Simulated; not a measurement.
System: antifluorite K2Se. Method: PBEsol (PAW).

Numerical settings: plane-wave cutoff 520 eV, 8×8×8 k mesh, Fermi–Dirac smearing 0.01 eV, scalar-relativistic PAW data made under PBE.

Cell (measured lattice):

```
K2Se
1.0
    0.00000     3.83800     3.83800
    3.83800     0.00000     3.83800
    3.83800     3.83800     0.00000
K Se
2 1
Cartesian
  1.91900   1.91900   1.91900
  5.75700   5.75700   5.75700
  0.00000   0.00000   0.00000
```

### Question
What does this level give for the band gap and smallest direct gap on the k points sampled?

### Answer

- band gap: 2.06 eV (indirect)
- smallest direct gap on the k points sampled: 2.19 eV

Note: cell and atoms aren't relaxed at this level (pressure -0.4 GPa).

Spin–orbit coupling is not included.

Static lattice: no zero-point or thermal effects.

Cost on a shared machine: about 15 core-seconds (a rough figure).
